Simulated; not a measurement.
Base system: Rh₂Ge (space group Pnma, No. 62; a = 5.515 Å, b = 4.052 Å, c = 7.653 Å). Axes: x, y, z lie along a, b, c of the conventional cell.

(Cell as relaxed with PBE.)

Levels (PAW, earlier PAW set): PBE (420 eV, without spin-orbit coupling); r2SCAN (500 eV, no spin-orbit coupling).

Each level relaxes its own structure.

```tsv
base	PBE	r2SCAN
volume per atom	14.25 Å³	13.91 Å³
band gap	zero	zero
```

Perturbation: the cell is stretched by 5.96 % along z with no lateral relaxation, atoms relaxed at fixed cell.

```csv
quantity,PBE,r2SCAN
energy relative to the base (free energy F),+40 meV/atom,…
"pressure (mean of the normal stresses, compression positive)",-10.1 GPa,…
shortest interatomic distance,2.509 Å,…
largest internal atomic displacement,0.035 Å,…
```

Task: Given the PBE results, estimate those of r2SCAN.

Result: 
- energy relative to the base (free energy F), r2SCAN: +42 meV/atom
- pressure (mean of the normal stresses, compression positive), r2SCAN: -11.1 GPa
- shortest interatomic distance, r2SCAN: 2.481 Å
- largest internal atomic displacement, r2SCAN: 0.038 Å

PBE's energy relative to the base lies 2.4 meV/atom below r2SCAN's; PBE's pressure lies 1.0 GPa above r2SCAN's; PBE's shortest interatomic distance lies 0.028 Å above r2SCAN's (1.1 %). Neither level is exact; r2SCAN is the comparison here, not a measurement.

Without a gap, meshes like the base's 7×9×5 leave anisotropic stresses uncertain by several tenths of a GPa, and small strain energies with them. The cells carry an imposed strain or load. No phonon test of stability was made. All final runs are without spin polarisation. The zero or small gap of Rh2Ge can change with the level of theory.
